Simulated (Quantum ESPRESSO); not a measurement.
Quantum ESPRESSO 7.5, DFT, PBE, plane waves, PseudoDojo 0.5 standard norm-conserving PBE (local tails restored to the Coulomb form): WSe2 sheet, 1x1, atoms displaced, 3 atoms. Basis and mesh were picked for this test and aren't claimed converged.

| Item | Result |
|---|---|
| cell | 3.28, 3.28, 17.34 Å; 90, 90, 120° |
| distance to the nearest atom | 2.49 to 2.53 Å |
| task | scf |
| k mesh | 5×5×1 |
| ecutwfc | 86 Ry |
| ecutrho | 344 Ry |
| occupations | fixed |
| conv_thr | 3e-09 Ry |
| tprnfor | true |
| tstress | false |
| k-point pools (-nk) | 8 |
| diagonalization | david (default) |
| mixing_ndim | 8 (default) |
| k-points computed | 13 |
| bands | 23 |
| electrons | 46 |
| G-vectors of the density | 117625 |
| FFT grid | 40×40×200 |

One run each.

All on 8 ranks. The settings tried:
- mixing_mode = plain (default), mixing_beta = 0.7 (default)
- mixing_mode = plain, mixing_beta = 0.1
- mixing_mode = TF, mixing_beta = 0.1
- mixing_mode = TF, mixing_beta = 0.7
- mixing_mode = TF, mixing_beta = 0.2
- mixing_mode = local-TF, mixing_beta = 0.1
- mixing_mode = local-TF, mixing_beta = 0.2
- mixing_mode = plain, mixing_beta = 0.2
- mixing_mode = plain, mixing_beta = 1
- mixing_mode = plain, mixing_beta = 0.4
- mixing_mode = TF, mixing_beta = 0.4
- mixing_mode = local-TF, mixing_beta = 0.7
- mixing_mode = local-TF, mixing_beta = 0.4
- mixing_mode = TF, mixing_beta = 1

Task: Name the extremes by SCF iterations: fewest, most, and any that don't converge.

Result: Fewest SCF iterations, with those close behind: mixing_mode = plain (default), mixing_beta = 0.7 (default) (15); mixing_mode = plain, mixing_beta = 1 (16); mixing_mode = local-TF, mixing_beta = 0.7 (16); mixing_mode = plain, mixing_beta = 0.2 (17); mixing_mode = plain, mixing_beta = 0.4 (18). Most among those that reach the base run's result: mixing_mode = TF, mixing_beta = 0.1 (97). All converged.

| setting | SCF iterations | end |
|---|---|---|
| mixing_mode = plain (default), mixing_beta = 0.7 (default) | 15 | converged |
| mixing_mode = plain, mixing_beta = 1 | 16 | converged |
| mixing_mode = local-TF, mixing_beta = 0.7 | 16 | converged |
| mixing_mode = plain, mixing_beta = 0.2 | 17 | converged |
| mixing_mode = plain, mixing_beta = 0.4 | 18 | converged |
| mixing_mode = local-TF, mixing_beta = 0.2 | 23 | converged |
| mixing_mode = plain, mixing_beta = 0.1 | 25 | converged |
| mixing_mode = TF, mixing_beta = 0.7 | 27 | converged |
| mixing_mode = TF, mixing_beta = 1 | 27 | converged |
| mixing_mode = local-TF, mixing_beta = 0.4 | 27 | converged |
| mixing_mode = local-TF, mixing_beta = 0.1 | 30 | converged |
| mixing_mode = TF, mixing_beta = 0.4 | 37 | converged |
| mixing_mode = TF, mixing_beta = 0.2 | 64 | converged |
| mixing_mode = TF, mixing_beta = 0.1 | 97 | converged |

3 planned settings were not run, for want of time.
